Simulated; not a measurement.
```
CELL_PARAMETERS angstrom
      2.67786     0.00000     0.00000
      0.00000     2.67786     0.00000
      0.00000     0.00000     3.72522
ATOMIC_POSITIONS crystal
  Co 0.00000 0.00000 0.00000
  Pt 0.50000 0.50000 0.50000
```

The cell is taken as given; by PBEsol it stands under a pressure of -6.9 GPa.

Signs of the converged moments (0: under 0.4 μB), in the order of the atoms: + +.

The collinear ferromagnetic order is imposed and was not compared with others. The moments are laid along axes of the conventional cell, in Cartesian components: c = (0.00, 0.00, 1.00); a = (1.00, 0.00, 0.00); a+b = (0.71, 0.71, 0.00). Mesh 18×18×14, Fermi-Dirac width 0.05 eV; energies are free energies at that width, and shape anisotropy is left out.

Give the easy direction and the energies of the other directions that PBEsol with self-consistent spin-orbit coupling yields.

Lowest: c. E(a) − E(c) = 0.92 meV a cell (5.5 MJ/m³); E(a+b) − E(c) = 0.91 meV a cell (5.4 MJ/m³).

The magnetisation is 0.79 MA/m. Give the anisotropy field and the hardness parameter κ = √(K/(μ₀M²)).

With K ≈ 5.4 MJ/m³: μ₀H_a = 2K/M = 14 T and κ = 2.6, without thermal spin disorder.
